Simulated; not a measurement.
Structures of equal composition on the (111) surface of germanium: Si on all surface atoms, Cl on every dangling bond; Si on all atoms bonded under the surface atoms, Cl on every dangling bond. Si takes the place of Ge at the atoms named. The slabs share one bottom face, and each structure is named by its start. These are constructed structures in small cells; real faces may alloy, dewet or reconstruct in larger ones, and not all known structures of the face are among them. Slabs of about 15 Å with all that they carry, Fermi-Dirac smearing of 0.025 eV. Bottom of the slabs: germanium without Si, H on every dangling bond, free. Relaxed from the named starts with such symmetry as they have, on meshes of like density; energies extrapolated to zero smearing; no spin-orbit coupling, no U. Spin-polarised runs, if any, are marked in brackets, and their order is one that fits the cell; the others ran without spin. Where a second, spin-polarised start was run, the lower counts.

All values below come from PBE (plane waves to 420 eV, PAW).

Question: Rank these by energy per 1x1 cell (lowest first), as PBE gives it.

Answer: Si on all surface atoms, Cl on every dangling bond (0.000 eV), Si on all atoms bonded under the surface atoms, Cl on every dangling bond (0.348 eV)
